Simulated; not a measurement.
## LaFeO3, pressure series

Consider LaFeO3 (space group R-3, No. 148; a = 5.380 Å, b = 5.380 Å, c = 5.380 Å, α = 60.79°, β = 60.80°, γ = 60.80°; ferromagnetic, with unequal moments of 3.17 and 1.69 μB on the two Fe sites; a rhombohedral cell from a computed database, not the orthorhombic perovskite that LaFeO3 forms at ambient conditions).

Cell and atoms are relaxed at each pressure.

Calculations: Kohn–Sham DFT with the PBEsol functional, run with PAW and 420 eV plane waves, without spin-orbit coupling.

Notes on the quantities. enthalpy: H = E + PV relative to the base's energy.

| case | enthalpy | volume per atom | largest site moment |
|---|---|---|---|
| base | – | 11.21 Å³ | 3.17 μB |
| pressure 0.3 GPa | +0.02 eV/atom | 11.19 Å³ | 3.17 μB |
| pressure 0.7 GPa | +0.05 eV/atom | 11.17 Å³ | 3.16 μB |
| pressure 1.5 GPa | +0.10 eV/atom | 11.12 Å³ | 3.15 μB |

Load acts through the strain it causes; cell and atoms are relaxed under it. No phonon test of stability was made. No Hubbard U is applied and the magnetic state is the run's own (LaFeO3 ferromagnetic); real LaFeO3 is antiferromagnetic with high-spin Fe on all sites. The two Fe atoms of this cell could hold antiferromagnetic order, but it isn't compared here, so the series describes this ferromagnetic state and not the ground state.
